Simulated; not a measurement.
Start of a relaxation of (AlN)1/(VN)11 rock salt (001) superlattice on MgO (AlN held in this type, which need not be the stable form):

```
CELL_PARAMETERS angstrom
      3.00776     0.00000     0.00000
      0.00000     3.00776     0.00000
      0.00000     0.00000    24.24557
ATOMIC_POSITIONS crystal
  Al 0.00000 0.00000 0.00000
  N  0.50000 0.50000 0.00000
  V  0.50000 0.50000 0.08246
  N  0.00000 0.00000 0.08246
  V  0.00000 0.00000 0.16596
  N  0.50000 0.50000 0.16596
  V  0.50000 0.50000 0.24947
  N  0.00000 0.00000 0.24947
  V  0.00000 0.00000 0.33298
  N  0.50000 0.50000 0.33298
  V  0.50000 0.50000 0.41649
  N  0.00000 0.00000 0.41649
  V  0.00000 0.00000 0.50000
  N  0.50000 0.50000 0.50000
  V  0.50000 0.50000 0.58351
  N  0.00000 0.00000 0.58351
  V  0.00000 0.00000 0.66702
  N  0.50000 0.50000 0.66702
  V  0.50000 0.50000 0.75053
  N  0.00000 0.00000 0.75053
  V  0.00000 0.00000 0.83403
  N  0.50000 0.50000 0.83403
  V  0.50000 0.50000 0.91754
  N  0.00000 0.00000 0.91754
```

Method: PBE (plane waves to 420 eV, PAW). Spin–orbit coupling is left out; the runs are not spin-polarised. Its k-point mesh 12×12×2, Fermi–Dirac width 0.05 eV.

Held fixed: cell quantities a, b, angles; free forces relaxed under 0.02 eV/Å.

**Question.** What does it relax into, and how much energy is released?

**Answer.** The energy falls by 0.348 eV, and the end has space group P4/mmm, which the start had and the run cannot lower.

```
CELL_PARAMETERS angstrom
      3.00776     0.00000     0.00000
      0.00000     3.00776     0.00000
      0.00000     0.00000    24.40365
ATOMIC_POSITIONS crystal
  Al 0.00000 0.00000 0.00000
  N  0.50000 0.50000 0.00000
  V  0.50000 0.50000 0.08817
  N  0.00000 0.00000 0.08101
  V  0.00000 0.00000 0.16531
  N  0.50000 0.50000 0.16910
  V  0.50000 0.50000 0.25232
  N  0.00000 0.00000 0.25001
  V  0.00000 0.00000 0.33289
  N  0.50000 0.50000 0.33463
  V  0.50000 0.50000 0.41797
  N  0.00000 0.00000 0.41661
  V  0.00000 0.00000 0.50000
  N  0.50000 0.50000 0.50000
  V  0.50000 0.50000 0.58203
  N  0.00000 0.00000 0.58339
  V  0.00000 0.00000 0.66711
  N  0.50000 0.50000 0.66537
  V  0.50000 0.50000 0.74768
  N  0.00000 0.00000 0.74999
  V  0.00000 0.00000 0.83469
  N  0.50000 0.50000 0.83090
  V  0.50000 0.50000 0.91183
  N  0.00000 0.00000 0.91899
```
